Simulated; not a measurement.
# Sc$_{3}$InC (Pm-3m): resistivity and electron-phonon coupling

Data:

```
CELL_PARAMETERS angstrom
      4.50212     0.00000     0.00000
      0.00000     4.50212     0.00000
      0.00000     0.00000     4.50212
ATOMIC_POSITIONS crystal
  Sc 0.50000 0.00000 0.50000
  Sc 0.00000 0.50000 0.50000
  Sc 0.50000 0.50000 0.00000
  In 0.00000 0.00000 0.00000
  C  0.50000 0.50000 0.50000
```

Computed with PBEsol, DFPT electron-phonon coupling, linearised Boltzmann equation (plane waves, PAW, scalar-relativistic). Geometry: relaxed with this functional, without spin-orbit coupling.

```
Item                                                       Result
------------------------------------  ---------------------------
resistivity at 150 K                                   18.3 μΩ·cm
resistivity at 77 K                                     5.7 μΩ·cm
density of states at the Fermi level  0.196 states/(eV·spin·cell)
Hall coefficient at 150 K                       -2400 ×10⁻¹¹ m³/C
```

A metal at this level (no band gap). Only scattering by harmonic phonons is included (no impurities, grain boundaries, electron-electron scattering or thermal expansion). Spin-orbit coupling is left out. Few carriers conduct, so the values hang on small band overlaps. Halving the electron mesh (20x20x20) moves the resistivity by up to 12 % at 150 K, and the Hall coefficient by up to 41 % over the temperatures run, so the latter is only a rough figure. Smearing 0.20 eV; phonons on a 3x3x3 q mesh, which this run doesn't test and which matters most at low temperature.

Computed structure, not matched to a measured one here, so possibly hypothetical: Sc3InC (Pm-3m).
